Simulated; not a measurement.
## A computed series for CsPbCl3: pressure series

Take CsPbCl$_{3}$ in the cubic perovskite structure (space group Pm-3m, No. 221; a = 5.521 Å) as the base.

Cell and atoms are relaxed at each pressure.

Calculations: LDA (PAW; 420 eV plane waves; without spin-orbit coupling).

| pressure (GPa) | band gap (eV) |
|---|---|
| -2 | 1.89 |
| -1 | 1.70 |
| 0 | 1.53 |
| 0.3 | 1.48 |
| 0.7 | ? |
| 1.5 | 1.29 |
| 3 | 1.07 |
| 7.5 | 0.49 |
| 10 | 0.21 |

Fit E_g = E₀ + αP + βP² to the rows shown and predict the withheld row.

Least squares on the printed values gives E₀ = 1.53 eV, α = -166 meV/GPa, β = 3.4 meV/GPa² (largest residual 0.01 eV); this predicts 1.42 eV, and the run gives 1.41 eV, in agreement.

With Pb present, leaving out spin-orbit coupling can change the band edges. Load acts through the strain it causes; cell and atoms are relaxed under it. Whether these cells are dynamically stable was not tested. Competing high-pressure phases were not computed. Many cubic perovskites are stable only at high temperature; tilts and polar distortions were not tested. This is not the structure that CsPbCl3 has at room temperature and ambient pressure. The zero or small gap of CsPbCl3 under pressure 10 GPa can change with the level of theory.
